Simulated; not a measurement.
Consider the energy of cell A over Cu (fcc) and Al (fcc). Reaction: 27 Cu (fcc) + 21 Al (fcc) → cell A. Negative: the products are lower in energy. The value is per atom of the right-hand side.

Cell A: a periodic stack of composition Al21Cu27, 5.66 g/cm³, strained in plane, with a, b and their angle held at those of Cu (fcc, Fm-3m); spin state with PBE: run without spin, k-point mesh 6×6×3.
```
CELL_PARAMETERS angstrom
      7.69821     0.00000     0.00000
      3.84911     6.66685     0.00000
      0.00000     0.00000    13.05376
ATOMIC_POSITIONS crystal
  Cu 0.56338 0.54367 0.98872
  Cu 0.78380 0.43835 0.14673
  Cu 0.66667 0.66667 0.29434
  Cu 0.55444 0.20995 0.00882
  Cu 0.78231 0.11090 0.16161
  Cu 0.65652 0.33955 0.32221
  Cu 0.54367 0.89295 0.98872
  Cu 0.77785 0.78380 0.14673
  Cu 0.68068 0.98579 0.31994
  Cu 0.23560 0.55444 0.00882
  Cu 0.44650 0.44450 0.16477
  Cu 0.33353 0.68068 0.31994
  Cu 0.20995 0.23560 0.00882
  Cu 0.44450 0.10900 0.16477
  Cu 0.33333 0.33333 0.32936
  Cu 0.21883 0.89705 0.98743
  Cu 0.43835 0.77785 0.14673
  Cu 0.33955 0.00393 0.32221
  Cu 0.89295 0.56338 0.98872
  Cu 0.10900 0.44650 0.16477
  Cu 0.00393 0.65652 0.32221
  Cu 0.88412 0.21883 0.98743
  Cu 0.11090 0.10679 0.16161
  Cu 0.98579 0.33353 0.31994
  Cu 0.89705 0.88412 0.98743
  Cu 0.10679 0.78231 0.16161
  Cu 0.00000 0.00000 0.33170
  Al 0.66667 0.66667 0.47872
  Al 0.90081 0.62046 0.65622
  Al 0.72281 0.85738 0.82650
  Al 0.83269 0.23788 0.48762
  Al 0.05811 0.18815 0.65743
  Al 0.85738 0.41980 0.82650
  Al 0.40108 0.50278 0.48545
  Al 0.62046 0.47873 0.65622
  Al 0.41980 0.72281 0.82650
  Al 0.50278 0.09614 0.48545
  Al 0.75374 0.05811 0.65743
  Al 0.56678 0.30609 0.83327
  Al 0.09614 0.40108 0.48545
  Al 0.33333 0.33333 0.66114
  Al 0.12713 0.56678 0.83327
  Al 0.23788 0.92943 0.48762
  Al 0.47873 0.90081 0.65622
  Al 0.30609 0.12713 0.83327
  Al 0.92943 0.83269 0.48762
  Al 0.18815 0.75374 0.65743
  Al 0.00000 0.00000 0.82506
```

Reference: Cu (fcc, Fm-3m), 9 atoms in the cell, the relaxed perfect crystal repeated, atoms not moved again; spin state with PBE: run without spin, k-point mesh 6×6×17 on the run's own vectors.

Reference: Al (fcc, Fm-3m), 1 atom in the cell, k-point mesh 26×26×26 on the run's own vectors. Conventional cell: a = b = c = 4.0410 Å, α = β = γ = 90.00°.

All numbers come from an electronic-structure code, plane waves with PAW, its PAW set soft_1, cutoff 420 eV, 500 eV for r2SCAN. The structures are at rest with PBE, within the held lattices; other levels are single points on them. Neutral cells; Fermi-Dirac smearing of at most 0.10 eV in the solids, energies taken to zero width. The lattices are those relaxed with PBE or held as stated, so at other levels the solids can be strained, which adds to the spread. Larger cells are relaxed from a start prepared with the learned potential CHGNet, on a coarser mesh till forces fall under 0.03 eV/Å, which some starts already meet. A dispersion term (D3(BJ), or D4 for r2SCAN) was computed beside these levels and is taken off wherever the name lacks it. Space groups of crystals are read within 0.01 Å. Static lattices, no vibrational contributions. The structures are the rest points that the relaxations reached, not proven lowest. Values are for these cell sizes. Cell A has symmetry P3 within 0.02 Å and got no random move, so less symmetric positions, which may lie lower, weren't tried.

Levels: PBE, PBE+D3(BJ), r2SCAN, r2SCAN+D4.

Q: Do the levels agree on the sign?

A: downhill: PBE (-7); uphill: PBE+D3(BJ) (8); too close to call: r2SCAN (-3), r2SCAN+D4 (1) (values in meV/atom; within 6 meV/atom of zero counts as too close to call). The levels shown span 15 meV/atom, from PBE (-7) to PBE+D3(BJ) (8). They disagree on the sign.
